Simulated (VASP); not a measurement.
# PbI2: stress against strain

PbI2 (1T layered, P-3m1, 41.818 Å³/atom and stress up to 0.02 GPa in the relaxed cell, c along z) under an equal strain ε along x and y, with z held. PBEsol in VASP (plane waves, PAW), 480 eV, 8×8×6 Γ-centred mesh, Gaussian smearing 0.05 eV; ions are relaxed to 0.005 eV/Å within the symmetry of each strained cell, but at zero strain left where forces stay under 0.02 eV/Å. Stress is positive for a compressed cell.

Here s stands for strain and y for stress xx.

```
strain (%)  stress xx (GPa)
----------  ---------------
-1.50                  0.55
-1.00                  0.38
0.00                  -0.02
0.50                  -0.11
1.00                  -0.26
1.50                  -0.40
3.00                      ?
```

Taking a straight line for y over the 6 complete rows: Means: s 0.083333, y 0.023. About the means, the sum of products is -2.1317 and the sum of squares of s is 6.7083; the slope is their ratio. Least squares gives y = 0.050 - 0.3178·s. Residuals (row less fit): 0.023, 0.012, -0.070, -0.001, 0.008, 0.027; standard error 0.040 (degrees of freedom: 4). Most of this scatter comes from the zero-strain row, whose ions were not relaxed like the others and which lies off their curve. The slope gives the elastic constants C11 + C12 = 32 ± 2 GPa (± standard error of the fit, which holds the terms cut off).

Q: Estimate the missing y (s = 3.00); what did the run itself give?

A: y = 0.050 - 0.3178 × 3.0 = -0.903 GPa. The calculation gives -0.78 GPa, 0.123 GPa above the prediction (9.2 % of the range of y in the table). The row lies outside the fitted rows, so this is an extrapolation. From the scatter of the fitted rows alone, a prediction at this place has a standard error of 0.062 GPa, so the miss is 2.0 times that.

A polynomial of degree 2 through the 11 other runs of the series gives -0.76 there, so most of the miss is curvature that the fit leaves out. Spin-orbit coupling is left out, which can shift these values for the heavy elements here. For PbI2: without a dispersion term in the relaxation, distances and binding between the weakly bound layers, chains or molecules are unreliable, and so is what depends on them. Rows are the converged runs of the series near zero and its far end; series whose fitted rows scatter by over a few per cent of the range, as at a crossing or softening among them, aren't shown in this form. Most that stay on the fit to the last digits aren't either.
